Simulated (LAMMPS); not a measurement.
MD from the melt across the composition of Al (fcc) with a share x of Al sites Co; each row has its own temperature.

All values are model results, not measurements: classical MD, pair style eam/alloy, file CoAl.eam.alloy; code LAMMPS.

```csv
x,volume,state,enthalpy,self-diffusion coefficient of Al (not corrected for cell size),viscosity,T (K)
0.1,18.840 ± 0.003 Å³/atom,liquid,-3.1199 ± 0.0004 eV/atom,(1.22 ± 0.02) × 10^-4 cm²/s,-,1420
0.25,17.157 ± 0.002 Å³/atom,liquid,-3.3473 ± 0.0003 eV/atom,(1.10 ± 0.03) × 10^-4 cm²/s,1.21 ± 0.08 mPa s,1600
0.5,14.758 ± 0.001 Å³/atom,liquid,-3.6252 ± 0.0003 eV/atom,(8.5 ± 0.2) × 10^-5 cm²/s,-,1890
0.75,13.584 ± 0.001 Å³/atom,liquid,-3.6645 ± 0.0001 eV/atom,(9.27 ± 0.07) × 10^-5 cm²/s,2.4 ± 0.2 mPa s,2180
0.9,13.762 ± 0.002 Å³/atom,liquid,-3.5320 ± 0.0003 eV/atom,(1.19 ± 0.06) × 10^-4 cm²/s,-,2360
```

Caution: a run this short can hold a crystal over, or a liquid under, the potential's own melting point, which these runs don't give.

States go by the mean squared displacement: a species diffuses where it passes 1.5 Å², still rises and gives D over 1e-6 cm²/s; a crystal has left its structure where atoms lie 0.35 Å off their sites on average or a cubic box changes its shape by 3 %, or the axial ratios of another lie 8 % off the starting cell's, which the potential's own relaxation can also do.

Errors of D are the spread over four groups of atoms in one short run; a floor of about 5 %, a picked value, is safer.

Uncertainties are statistical and leave out the potential's own error.
